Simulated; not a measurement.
Start from KBr in the rock salt structure (space group Fm-3m, No. 225; a = 6.705 Å). Axes: x, y, z lie along the cube axes.

Method: PBE, PAW, 420 eV (scalar-relativistic without spin-orbit coupling).

Strains are applied to the cell and any free atomic positions relax; under biaxial strain the out-of-plane vector relaxes too.

One change was made to it. Results:

The pressure (mean of the normal stresses, compression positive) goes from zero to -0.21 GPa; the band gap shrinks by 0.04 eV to 4.27 eV; the gap character remains direct at Γ.

**Question.** Which of these changes matches the shifts?
A. biaxial strain +2.50 %, plane normal [001], relaxed out of plane
B. biaxial strain +1.00 %, plane normal [001], relaxed out of plane
C. biaxial strain −2.50 %, plane normal [001], relaxed out of plane

**Answer.** B, biaxial strain +1.00 %, plane normal [001], relaxed out of plane. For comparison, the band gap in the other runs: biaxial strain −2.50 %, plane normal [001], relaxed out of plane gives 4.41 eV; biaxial strain +2.50 %, plane normal [001], relaxed out of plane gives 4.21 eV.

Whether these cells are dynamically stable was not tested. k-point labels follow each cell's own Brillouin zone.
